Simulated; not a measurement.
# WSi2: response to strain

The parent structure is WSi2 (space group I4/mmm, No. 139; a = 3.2289 Å, c = 7.8697 Å; relaxed with 0.1 eV smearing). Axes: x, y, z lie along a, b, c of the conventional cell.

Strains are applied to the cell and any free atomic positions relax.

Level of theory: PBE, PAW, cutoff 420 eV, no spin-orbit coupling.

Candidates:
(a) strain tensor (xx, yy, zz, yz, xz, xy) = (+0.78, −2.60, +2.67, +1.00, −0.63, −1.19) %
(b) isotropic strain +2.24 %
(c) isotropic strain +1.31 %
(d) tensor shear ε_xy = −1.07 %

Notes on the quantities. energy relative to the base: free energy F.

Problem. Order them by energy relative to the base, lowest first.

Solution. (d) tensor shear ε_xy = −1.07 % (+3.9 meV/atom), (c) isotropic strain +1.31 % (+14 meV/atom), (a) strain tensor (xx, yy, zz, yz, xz, xy) = (+0.78, −2.60, +2.67, +1.00, −0.63, −1.19) % (+31 meV/atom), (b) isotropic strain +2.24 % (+39 meV/atom)

No phonon test of stability was made. All final runs are without spin polarisation.
